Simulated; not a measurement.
The reference is InSb in the zinc blende structure (space group F-43m, No. 216; a = 6.556 Å). Axes: x, y, z lie along the cube axes.

Calculations: r2SCAN (PAW; 500 eV plane waves; scalar-relativistic without spin-orbit coupling).

Before the change:

- Valley order = Γ 0.02 eV; L along ⟨111⟩ 0.77 eV; a point along ⟨100⟩, about 0.8 Å⁻¹ from Γ 1.48 eV
- Pressure = 0.0 GPa
- Shortest interatomic distance = 2.839 Å

It is then changed as follows: a pure shear with ε_xy = ε_yx = 0.0171, atoms relaxed at fixed cell.

**Question.** What does the calculation give for the energy relative to the base after the change?

**Answer.** The energy goes up by 3.8 meV/atom.

**Question.** What happens to the valley order?

**Answer.** The valley order (the lowest conduction-band minima on the path, energy above the VBM, named in the base's zone) becomes Γ 0.01 eV; L along [1-1-1] 0.52 eV; L along [111] 0.81 eV; X along [001] 1.26 eV (base: Γ 0.02 eV; L along ⟨111⟩ 0.77 eV; a point along ⟨100⟩, about 0.8 Å⁻¹ from Γ 1.48 eV).

**Question.** What happens to the pressure?

**Answer.** The pressure (mean of the normal stresses, compression positive) stays 0.0 GPa.

**Question.** Estimate the effect on the shortest interatomic distance.

**Answer.** The shortest interatomic distance shrinks by 0.011 Å (2.839 Å → 2.828 Å).

With Sb present, leaving out spin-orbit coupling can change the band edges. The cells carry an imposed strain or load. No phonon test of stability was made. All final runs are without spin polarisation.
